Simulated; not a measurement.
The program is run on the (111) slab of AlNi3 (cut from a parent of space group no. 221; 16 atoms in the cell), and the run fails. The aim is a self-consistent single point with DFT, PBE, plane waves, PAW files.

Cell that was meant: a = 4.9410 Å, b = 4.9410 Å, c = 16.1021 Å, α = 90.00°, β = 90.00°, γ = 60.00°.

Part of the input:

```yaml
# AlNi3
crystal:
  lattice:
    - [2.614660, 0.000000, 0.000000]
    - [1.307330, 2.264362, 0.000000]
    - [0.000000, 0.000000, 8.520864]
  atoms:
    - { symbol: Al, position: [0.833333, 0.833333, 0.310519] }
    - { symbol: Al, position: [0.500000, 0.500000, 0.436837] }
```

The program printed (abridged):

```
SCF iter   1: F=—  HF=-69234.149508 eV  |F-HF|=—  |Δ(HF+E_count)|=         —  Δρ=1.20e0 (↑5.05e-1 ↓1.20e0)  dr2=7.89e2  dr2_m=1.13e2  M=0.382 μB ∫|m|=0.388 μB  β_m=0.30  ethr=3.10e-3  p=-0.000 e·Å  D=-1.56e-5 V/Å  ΔV_dip=0.00 eV  dr2_dipole=6.22e-5  [...]
Mixer restart at iter 1: flushing history
all-band conjugate gradients solve this SCF's bands
   [... lines left out ...]
WARN: efield: at this solve's end the planar-averaged density reaches 2.81e-1 e/Å³ inside the ramp window [0.8326, 0.1674] (bound 1e-5 e/Å³) …
Error: refused after 16 iterations: one_centre_occupation = 4.27e0 (threshold 2.00e0); read on the Al atom at site 1 (counted from 0), in its partial waves of l = 2. The loop had accepted its state. The figure is how many electrons the atom's PAW partial-wave expansion lays in one spin orbital inside its sphere. Of a state that the partial waves describe, at an atom whose sphere does not reach far into another's, it is at most what a level can hold: about one, and more with the corrected tetrahedra; the threshold leaves room over one. Most likely the run has filled a ghost state, a level that the dataset's projectors bind and the atom lacks (a dataset that is sound under one [...]
```

Problem. What caused this, and what should be changed?

Solution. The fault is this: lattice multiplied by the bohr radius once too often. Bohr and ångström differ by a factor of 1.89; the cell that the program reads is then far too large or far too small. To fix it, give the lengths in the unit that the key or card expects. The run ended without a result after 16 iterations.

An input that runs soundly differs in these lines (not the only fix; some lines may just follow from the change or write a value another way):
```diff
-    - [2.614660, 0.000000, 0.000000]
-    - [1.307330, 2.264362, 0.000000]
-    - [0.000000, 0.000000, 8.520864]
+    - [4.940992, 0.000000, 0.000000]
+    - [2.470496, 4.279024, 0.000000]
+    - [0.000000, 0.000000, 16.102100]
```

With that input, the run converged in 18 iterations: free energy E − TS (on the zero of these files) -72228.6634 eV; Fermi level (on the code's own zero) 6.11 eV; largest force (vector length) 0.530 eV/Å; size of the cell's spin moment 1.77 μB (DFT, PBE, plane waves, PAW files).

On the sound input: the starting cell comes from a database of computed structures (which also holds hypothetical and non-ambient phases and stackings), without a prior relaxation at this level. The slab is cut from that crystal, and its faces are unrelaxed. Its lattice was rescaled in the plane by a random factor within 2.5 % of one. The moments shrank to a small part of their start, a low-spin state that need not be the lowest. The program warned that a starting moment was not kept.

These are the values that this program gave, and no reference: magnetic slabs can end in a higher state.
